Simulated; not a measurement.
Given:

End structure of the (0001) surface of wurtzite AlN, Al-terminated, 2x2 with 3 H on 4 top atoms (bottom of the slab: 3 H on 4 bottom sites):

```
CELL_PARAMETERS angstrom
      6.26051     0.00000     0.00000
     -3.13025     5.42176     0.00000
      0.00000     0.00000    29.50000
ATOMIC_POSITIONS crystal
  N  0.33352 0.16648 0.31225
  N  0.83295 0.16648 0.31223
  N  0.33352 0.66705 0.31223
  N  0.83333 0.66667 0.31215
  Al 0.16665 0.33335 0.33262
  Al 0.67370 0.34736 0.33163
  Al 0.15264 0.82630 0.33163
  Al 0.67367 0.82633 0.33165
  N  0.16667 0.33333 0.39640
  N  0.66667 0.33333 0.39640
  N  0.16667 0.83333 0.39640
  N  0.66667 0.83333 0.39640
  Al 0.33333 0.16667 0.41655
  Al 0.83333 0.16667 0.41655
  Al 0.33333 0.66667 0.41655
  Al 0.83333 0.66667 0.41655
  N  0.33305 0.16695 0.48071
  N  0.83353 0.16627 0.48094
  N  0.33373 0.66647 0.48094
  N  0.83299 0.66701 0.48099
  Al 0.16684 0.33316 0.50199
  Al 0.66632 0.33320 0.50177
  Al 0.16680 0.83368 0.50177
  Al 0.66668 0.83332 0.50239
  N  0.16680 0.33320 0.56601
  N  0.66635 0.33311 0.56587
  N  0.16689 0.83365 0.56587
  N  0.66662 0.83338 0.56750
  Al 0.33338 0.16662 0.58824
  Al 0.83592 0.17201 0.58715
  Al 0.32799 0.66408 0.58715
  Al 0.83602 0.66398 0.58708
  N  0.33337 0.16663 0.65155
  N  0.83440 0.16881 0.65179
  N  0.33119 0.66560 0.65179
  N  0.83445 0.66555 0.65174
  Al 0.16877 0.33123 0.67594
  Al 0.66254 0.33128 0.67594
  Al 0.16872 0.83746 0.67594
  Al 0.66671 0.83329 0.66076
  H  0.33241 0.16759 0.27740
  H  0.83516 0.16757 0.27738
  H  0.33243 0.66484 0.27738
  H  0.16711 0.33289 0.72974
  H  0.66590 0.33318 0.72974
  H  0.16682 0.83410 0.72974
```

Slab: 46 atoms, 13.3 Å thick at the start with caps and adatoms (thin: gaps and levels are the slab's own); k 3x3x1, smearing 0.025 eV, dipole-corrected; single point; on the structure that PBE left under its start's symmetry; no spin, no spin-orbit, no U.

Problem. Predict the gap of the slab on its k-mesh from HSE06, at the PBE geometry.

Solution. 2.86 eV

Problem. Give the highest filled level below the top vacuum level at the level HSE06, at the PBE geometry.

Solution. 8.64 eV
